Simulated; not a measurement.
Start of a relaxation of (Si,Sn) alloy cell SnSi7 (diamond start), prepared with a machine-learned potential:

```
CELL_PARAMETERS angstrom
     -5.62230     5.62154     5.62046
      5.62413    -5.62494     5.62570
      5.62229     5.62494    -5.62387
ATOMIC_POSITIONS crystal
  Sn 0.01384 0.25270 0.75175
  Si 0.00052 0.50489 0.50203
  Si 0.97761 0.73103 0.22850
  Si 0.24737 0.99582 0.77025
  Si 0.00120 0.99551 0.00329
  Si 0.25142 0.27262 0.49795
  Si 0.25352 0.49975 0.25235
  Si 0.49880 0.74532 0.75145
  Si 0.25003 0.75067 0.99790
  Sn 0.51069 0.99071 0.48990
  Si 0.49963 0.25378 0.25279
  Si 0.75028 0.51198 0.74859
  Si 0.50020 0.50394 0.00188
  Si 0.75056 0.74183 0.49734
  Si 0.75038 0.99608 0.24495
  Sn 0.74921 0.24842 0.00938
  Si 0.27015 0.52199 0.02102
  Si 0.25008 0.74551 0.75230
  Sn 0.22747 0.00130 0.50030
  Si 0.48359 0.25460 0.00548
  Si 0.24929 0.25045 0.24641
  Si 0.50005 0.50412 0.75252
  Si 0.50411 0.72745 0.50271
  Si 0.75028 0.97914 0.99706
  Si 0.50144 0.00118 0.22543
  Si 0.75503 0.27387 0.75384
  Si 0.75016 0.49955 0.49737
  Si 0.00000 0.74988 0.99725
  Si 0.74496 0.74660 0.24819
  Si 0.99311 0.97877 0.75140
  Si 0.99660 0.25333 0.47984
  Si 0.01842 0.51718 0.26854
```

These are PBE (plane waves to 420 eV, PAW) values and carry that method's errors. No spin–orbit coupling. Its k-point mesh 3×3×3, Fermi–Dirac width 0.01 eV.

Held fixed: nothing of the cell; free forces relaxed under 0.03 eV/Å.

**Question.** What does it relax into, and how much energy is released?

**Answer.** The energy falls by 0.079 eV, and the end has space group P1.

```
CELL_PARAMETERS angstrom
     -5.60544     5.60162     5.60118
      5.60999    -5.61256     5.61667
      5.60696     5.61407    -5.61212
ATOMIC_POSITIONS crystal
  Sn 0.01070 0.25349 0.75107
  Si 0.00151 0.50614 0.50162
  Si 0.98183 0.73480 0.23308
  Si 0.24478 0.99441 0.76858
  Si 0.00106 0.99422 0.00378
  Si 0.24985 0.27019 0.49660
  Si 0.25631 0.50220 0.25498
  Si 0.49942 0.74491 0.75175
  Si 0.25097 0.75149 0.99946
  Sn 0.50892 0.99439 0.49183
  Si 0.49897 0.25350 0.25195
  Si 0.74870 0.50937 0.74723
  Si 0.49857 0.50346 0.00155
  Si 0.75097 0.74034 0.49722
  Si 0.75080 0.99462 0.24225
  Sn 0.74802 0.24935 0.00564
  Si 0.26888 0.52140 0.02040
  Si 0.25095 0.74583 0.75294
  Sn 0.23157 0.00290 0.50205
  Si 0.48234 0.25366 0.00486
  Si 0.24921 0.25026 0.24667
  Si 0.49873 0.50233 0.75192
  Si 0.50663 0.73247 0.50465
  Si 0.75025 0.98066 0.99576
  Si 0.50241 0.00182 0.22814
  Si 0.75449 0.27148 0.75205
  Si 0.75015 0.49750 0.49716
  Si 0.00000 0.74758 0.99802
  Si 0.74577 0.74523 0.24781
  Si 0.99317 0.98001 0.75274
  Si 0.99740 0.25412 0.48011
  Si 0.01667 0.51590 0.26612
```
